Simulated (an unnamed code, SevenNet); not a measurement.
For L1₀ (CuAu-type) FePd, the machine-learned potential SevenNet-l3i5 (trained on PBE and PBE+U data) gives:

| Item | Value |
|---|---|
| lattice parameter a | 2.714 Å |
| lattice parameter c | 3.775 Å |

Question: What does r²SCAN0 (unnamed code, plane waves, PAW) give for the same quantities?

Answer: 
- lattice constant a: 2.750 Å (goes up by 1.3 %)
- lattice parameter c: 3.715 Å (shrinks by 1.6 %)

Changes are worked out from the printed values.

Unless a cell is named, each level is at its own relaxed cell (SevenNet-l3i5 13.90, r²SCAN0 14.05 Å³/atom).

Spin-polarised runs: r²SCAN0 (parallel moments).

The unnamed code's density-functional and Hartree–Fock values are scalar-relativistic unless marked +SOC, with PAW data made under PBE.
